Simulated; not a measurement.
The reference is FeO in the rock salt structure (space group Fm-3m, No. 225; a = 4.3105 Å; ferromagnetic; relaxed with 0.1 eV smearing). Axes: x, y, z lie along the cube axes.

Computed with PBE (plane waves to 420 eV, PAW, scalar-relativistic without spin-orbit coupling).

Base values:

The pressure is 0.0 GPa. The largest site moment is 3.45 μB.

It is then changed as follows: tensile biaxial strain of 3.60 % in the plane normal to [111], as in epitaxy on a mismatched substrate; the out-of-plane cell vector and the atoms relax.

Task: What does the calculation give for the pressure after the change?

Result: The pressure (mean of the normal stresses, compression positive) goes from zero to -4.2 GPa.

Task: How does this affect the largest site moment?

Result: The largest site moment hardly moves (3.45 μB against 3.46 μB).

Task: Predict the new energy relative to the base.

Result: The energy goes up by 14 meV/atom.

Task: What happens to the out-of-plane strain?

Result: The out-of-plane strain is -4.72 %.

Stability against distortions was not tested. No Hubbard U is applied and the magnetic state is the run's own (FeO ferromagnetic); other magnetic orders, which need larger cells, were not tried and can change the gap. In its common phase, real FeO is an antiferromagnetic insulator at low temperature.

The program is an electronic-structure code.
